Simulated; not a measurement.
The reference is a 27-atom supercell of SnS$_{2}$ in the CdI2 type structure (space group P-3m1, No. 164; a = 3.6261 Å, c = 5.5729 Å; layered, stacked along the Cartesian z axis) at its relaxed geometry.

Computed with PBEsol-D3(BJ) (PAW; 420 eV plane waves; no spin-orbit coupling).

One neutral defect a cell, atoms relaxed at fixed cell.

One change was made to it. Results:

```csv
quantity,base,after
gap of the supercell,1.04 eV,zero
largest displacement of a host atom from its site in the perfect cell,–,0.07 Å
total moment of the cell,–,1.1 μB
pressure,0.0 GPa,-0.3 GPa
```

**Question.** Name the change that was made.
(A) P on a S site
(B) Ti on a Sn site
(C) Cd on a Sn site

**Answer.** C, Cd on a Sn site. For comparison, the total moment of the cell in the other runs: Ti on a Sn site gives 0.0 μB; P on a S site gives 0.0 μB.

Other magnetic orders, which the real material may have, were not ruled out. The cell is small, so the values are those of an ordered compound at a high defect concentration; dilute-limit values will differ. A case with no gap was solved on a k-mesh chosen for an insulator, which is coarse for it. Seeded moments were not kept for Ti on a Sn site and P on a S site.
